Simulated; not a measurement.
# Response to strain in GaP

Consider GaP in the zinc blende structure (space group F-43m, No. 216; a = 5.5060 Å).

Strains are applied to the cell and any free atomic positions relax.

Computed with PBE, PAW, 420 eV (without spin-orbit coupling).

Notes on the quantities. hole mass: degenerate bands, along [100].

| variant | hole mass | band gap | electron mass |
|---|---|---|---|
| base | 0.098, 0.40, 0.40 mₑ (at Γ) | 1.58 eV | 0.10 mₑ (at Γ) |
| isotropic strain −2.50 % | 0.13, 0.36, 0.36 mₑ (at Γ) | 1.51 eV | 1.2 mₑ along k, 0.23 mₑ across (off the special points) |
| isotropic strain −2.00 % | 0.12, 0.37, 0.37 mₑ (at Γ) | 1.54 eV | 1.1 mₑ along k, 0.23 mₑ across (off the special points) |
| isotropic strain −1.50 % | 0.12, 0.37, 0.37 mₑ (at Γ) | 1.57 eV | 1.1 mₑ along k, 0.23 mₑ across (off the special points) |
| isotropic strain −1.00 % | 0.11, 0.34, 0.34 mₑ (at Γ) | 1.59 eV | 1.1 mₑ along k, 0.23 mₑ across (off the special points) |
| isotropic strain +0.50 % | 0.092, 0.40, 0.40 mₑ (at Γ) | 1.46 eV | 0.094 mₑ (at Γ) |
| isotropic strain +1.00 % | 0.085, 0.41, 0.41 mₑ (at Γ) | 1.34 eV | 0.088 mₑ (at Γ) |
| isotropic strain +1.50 % | 0.079, 0.42, 0.42 mₑ (at Γ) | 1.22 eV | 0.081 mₑ (at Γ) |
| isotropic strain +2.00 % | 0.073, 0.43, 0.43 mₑ (at Γ) | 1.10 eV | 0.074 mₑ (at Γ) |
| isotropic strain +2.50 % | 0.066, 0.43, 0.43 mₑ (at Γ) | 0.99 eV | 0.068 mₑ (at Γ) |

Masses are band curvatures over ±0.01 Å⁻¹ around the edge. The heavier hole masses carry numerical scatter (0.34 mₑ at −1.00 % lies below both neighbours), so their small changes with strain are not resolved. Along k means along the line from Γ to the band edge. The direct gap of the unstrained crystal is a miss of PBE at its own lattice constant: real GaP has an indirect gap, with the conduction band edge near X. No phonon test of stability was made.
